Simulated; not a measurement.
One structure in several materials: (100) film, 5 layers, bare. Model cells with vacuum, each cut from its own PBE crystal and relaxed in the symmetry of the start; in-plane lattice held, smallest surface cell. Spin was allowed only where a name says so.

Candidates: LiCl (rock salt); LiF (rock salt); PbTe (rock salt); MgO (rock salt). No spin-orbit coupling.

Q: Rank these by gap (lowest first), as the program with PBE gives it.

A: PbTe (rock salt) (0.91 eV), MgO (rock salt) (3.6 eV), LiCl (rock salt) (5.9 eV), LiF (rock salt) (6.8 eV)
